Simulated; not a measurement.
```
CELL_PARAMETERS angstrom
      4.70123     0.00000     0.00000
     -2.35062     4.07139     0.00000
      0.00000     0.00000    30.75075
ATOMIC_POSITIONS crystal
  Hg 0.00000 0.00000 0.00012
  Te 0.00000 0.00000 0.09409
  Hg 0.66667 0.33333 0.12539
  Te 0.66667 0.33333 0.21897
  Hg 0.33333 0.66667 0.25021
  Te 0.33333 0.66667 0.34385
  Hg 0.00000 0.00000 0.37509
  Te 0.00000 0.00000 0.46874
  Hg 0.66667 0.33333 0.49998
  Te 0.66667 0.33333 0.59362
  Hg 0.33333 0.66667 0.62486
  Te 0.33333 0.66667 0.71851
  Hg 0.00000 0.00000 0.74976
  Te 0.00000 0.00000 0.84338
  Hg 0.66667 0.33333 0.87471
  Te 0.66667 0.33333 0.96873
```

Method: PBE (plane waves to 420 eV, PAW). Scalar-relativistic, without spin–orbit coupling; with elements this heavy it can move edges by tenths of an eV. Its k-point mesh 12×12×2, Fermi–Dirac width 0.01 eV.

Problem. Which polytype is this, and how does it compare with the cubic form?

Solution. HgTe 8H (hcccccch), stacking ACBACBAC, hexagonality 25 %, space group P3m1 (a stacking that need not occur in nature); +2.2 meV/atom against 3C, layer spacing over a = 0.8176 (ideal 0.8165).
